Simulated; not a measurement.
Step by step: reaction energy

This concerns the reaction energy. Reaction: RuO2 (rutile) + Ti (hcp) → TiO2 (rutile) + Ru (hcp). A negative value means that the right-hand side lies lower.

TiO2 (rutile, P4₂/mnm), 6 atoms in the cell; spin state with PBE: run without spin. Conventional cell: a = 4.643 Å, b = 4.643 Å, c = 2.964 Å, α = 90.00°, β = 90.00°, γ = 90.00°.

RuO2 (rutile, P4₂/mnm), 6 atoms in the cell; metallic (partly filled levels) with PBE; spin state with PBE: run without spin. Conventional cell: a = 4.523 Å, b = 4.523 Å, c = 3.119 Å, α = 90.00°, β = 90.00°, γ = 90.00°.

Setting: static, neutral cells (PAW) whose structures rest at the PBE level. The program runs with its default PAW set. Other levels take these structures. The lattices are those relaxed with PBE, so at other levels the solids can be strained. The d electrons get no Hubbard U.

Total energies of the cells in eV, at zero smearing width. They compare only within one column; the weights balance every element.

```
cell           atoms  weight    PBE+D3(BJ)
-------------  -----  ------  ------------
TiO2 (rutile)      6      +1   -7278.76168
Ru (hcp)           2      +1  -11758.60678
RuO2 (rutile)      6      −1  -14024.69542
Ti (hcp)           2      −1   -5000.53140
```

PBE+D3(BJ): (-7278.76168) + (-11758.60678) − (-14024.69542) − (-5000.53140) = -12.142 eV; dividing by 2 gives -6.07 eV.

What follows from the PBE+D3(BJ) value: Per mole of the reaction as written, -6.071 eV × 96.485 = -585.8 kJ.
